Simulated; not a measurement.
## Evanescent states of ZrO$_{2}$ (Fm-3m, fluorite, 3 atoms a cell, 11.0 Å³ an atom) along the normal of (001)

The numbers are results of r2SCAN (plane waves, PAW), not measurements.

The gap is the functional's own. No spin-orbit coupling.

Energies count from the valence-band top; κ is the least over a 8×8 mesh across the current.

| E (eV) | κ (1/Å) | where |
|---|---|---|
| 0.10 | 0.083 | Γ |
| 0.28 | 0.141 | Γ |
| 0.47 | 0.179 | Γ |
| 0.67 | 0.208 | Γ |
| 0.85 | 0.231 | Γ |
| 1.04 | ___ | Γ |
| 1.24 | 0.268 | Γ |
| 1.43 | ___ | Γ |
| 1.61 | ___ | Γ |
| 1.80 | ___ | Γ |
| 2.00 | ___ | Γ |
| 2.19 | ___ | Γ |
| 2.38 | ___ | Γ |
| 2.56 | ___ | Γ |
| 2.75 | ___ | Γ |
| 2.94 | 0.268 | Γ |
| 3.13 | 0.253 | Γ |
| 3.33 | 0.231 | Γ |
| 3.52 | 0.200 | Γ |
| 3.71 | 0.149 | Γ |

Fill in the missing entries.


- 1.04, κ (1/Å): 0.251
- 1.43, κ (1/Å): 0.282
- 1.61, κ (1/Å): 0.289
- 1.80, κ (1/Å): 0.292
- 2.00, κ (1/Å): 0.294
- 2.19, κ (1/Å): 0.293
- 2.38, κ (1/Å): 0.291
- 2.56, κ (1/Å): 0.286
- 2.75, κ (1/Å): 0.279
